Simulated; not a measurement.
**The (321) surface of fcc La in its 1x1 cell, outermost plane spacing 0.71 Å in the ideal cut**

These are r2SCAN, at the PBE geometry (plane waves to 500 eV, PAW) values and carry that method's errors.

Slab: 15 atoms, 9.9 Å thick at the start (thin: gaps and levels are the slab's own); k 6x5x1, smearing 0.1 eV, dipole-corrected; single point; on the structure that PBE left under its start's symmetry; no spin, no spin-orbit, no U.

The surface energy (mean of both faces) is 53 meV/Å^2. The work function of the top face is 2.94 eV. The cost is around 9 core-minutes (rough).
